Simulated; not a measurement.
Consider a 16-atom cell of (Cd,Hg)Te started in the zinc blende structure, site fractions Cd 0.250, Hg 0.750, short-range order -0.11 in the first shell of the mixed sites (0 is random, a negative value favours unlike neighbours), space group Amm2 at the end, an ordered arrangement that its symmetry holds. Its start:

```yaml
crystal:
  lattice:
    - [0.00000, 6.65000, 6.65000]
    - [6.65003, -0.00005, 6.65005]
    - [6.65003, 6.65005, -0.00005]
  atoms:
    - { symbol: Hg, position: [0.00007, 0.99999, 0.99999] }
    - { symbol: Cd, position: [0.00003, 0.99997, 0.49997] }
    - { symbol: Cd, position: [0.00003, 0.49997, 0.99997] }
    - { symbol: Hg, position: [0.00007, 0.49999, 0.49999] }
    - { symbol: Hg, position: [0.49996, 0.99999, 0.99999] }
    - { symbol: Hg, position: [0.49995, 0.00005, 0.50005] }
    - { symbol: Hg, position: [0.49995, 0.50005, 0.00005] }
    - { symbol: Hg, position: [0.49996, 0.49999, 0.49999] }
    - { symbol: Te, position: [0.12444, 0.12556, 0.12556] }
    - { symbol: Te, position: [0.12476, 0.12472, 0.62472] }
    - { symbol: Te, position: [0.12476, 0.62472, 0.12472] }
    - { symbol: Te, position: [0.12444, 0.62556, 0.62556] }
    - { symbol: Te, position: [0.62498, 0.12502, 0.12502] }
    - { symbol: Te, position: [0.62580, 0.12472, 0.62472] }
    - { symbol: Te, position: [0.62580, 0.62472, 0.12472] }
    - { symbol: Te, position: [0.62498, 0.62502, 0.62502] }
```

The mixing enthalpy is taken against the end members in the zinc blende type, relaxed in the same cell and mesh.

Calculation: PBE (plane waves to 420 eV, PAW). Spin–orbit coupling is left out; with elements this heavy it can move edges by tenths of an eV. Its k-point mesh 4×4×4, Fermi–Dirac width 0.01 eV.

```json
[
 {"end member": "CdTe", "weight": "0.250", "volume per atom (Å³)": "36.26", "PBE gap (eV)": "0.58"},
 {"end member": "HgTe", "weight": "0.750", "volume per atom (Å³)": "36.93", "PBE gap (eV)": "0.00"}
]
```

The relaxation left this cell and its positions practically unchanged.

Q: Predict the alloy's mixing enthalpy and gap.

A: The mixing enthalpy per site of the mixed sublattice comes out as 5 meV, and the PBE gap over the mesh and listed points off it is closed or nearly so.
